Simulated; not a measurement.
Take ZrSe2 in the CdI2 type structure (space group P-3m1, No. 164; a = 3.6598 Å, c = 5.8412 Å; layered, stacked along the Cartesian z axis; relaxed with 0.1 eV smearing) as the base. Axes: x lies along a and z along c of the hexagonal cell.

The values are results of plane-wave PAW DFT at the PBEsol-D3(BJ) level (unnamed code 420 eV), no spin-orbit coupling, not measurements.

Base values:

The pressure is 0.0 GPa and the shortest interatomic distance is 2.655 Å.

One thing is altered: the cell is compressed by 0.50 % along z with no lateral relaxation, atoms relaxed at fixed cell.

Question: What happens to the pressure and shortest interatomic distance?

Answer: The pressure (mean of the normal stresses, compression positive) goes from zero to 0.2 GPa; the shortest interatomic distance is nearly the same (2.655 Å against 2.654 Å).

The altered cell carries an imposed strain; the base is relaxed. Stability against distortions was not tested. All final runs are without spin polarisation.
